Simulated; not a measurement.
Consider Sb (space group I4_132, No. 214; a = 7.978 Å; a hypothetical phase, not in the database extracts checked).

Levels (PAW): PBEsol (420 eV, no SOC); r2SCAN (500 eV, no spin-orbit coupling).

The geometry is relaxed with PBEsol.

```
Quantity          Result
---------------  -------
PBEsol pressure  0.0 GPa
```

How does going to r2SCAN change the pressure?

The pressure goes from zero to 0.3 GPa.

Single points use the geometry relaxed with PBEsol. Their cutoffs differ, which shifts pressures a little. Stability against distortions was not tested.
